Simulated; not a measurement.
The starting structures come from a database of crystals and need not be the phases stable at ambient conditions.

By PBEsol, the system below comes out a metal.

Number of open channels of spin up (imposed ferromagnetic order) at the Fermi level over the two-dimensional zone of MgCo$_{3}$C (Pm-3m, anti-perovskite, not sure to be the ambient phase, 5 atoms a cell, 10.7 Å³ an atom, -6 GPa at this level), current along the normal of (001), in fractions of the in-plane reciprocal vectors; no spin-orbit coupling.

Computed with PBEsol (plane waves, PAW).

```
|960000000333333300000006|
|000000000000000000000000|
|000000000000000000000000|
|000000000000000000000000|
|000000000000000000000000|
|000000000000000000000000|
|300000000000000000000000|
|300000000000600000000000|
|330000000006660000000003|
|330000000066666000000003|
|330000000666666600000003|
|330000006666666660000003|
|330000000666666600000003|
|330000000066666000000003|
|330000000006660000000003|
|300000000000600000000000|
|300000000000000000000000|
|000000000000000000000000|
|000000000000000000000000|
|000000000000000000000000|
|000000000000000000000000|
|000000000000000000000000|
|960000000333333300000006|
|990000033333333333000009|
```
Scale: ten equal steps from 0 (start of '0') to 3 (end of '9'), in the order '0123456789'; x runs from -0.500 to 0.458, y from -0.500 (bottom) to 0.458 (top).

Question: The cell's area is 14.16 Å². Estimate the mean number of channels and the conductance per area of one spin.

Answer: Mean 0.27 channels, 83 % of the zone closed; G/A = 3.874 × 10⁻⁵ S × 0.27 / 14.16 Å² = 0.074 × 10¹⁵ S/m².
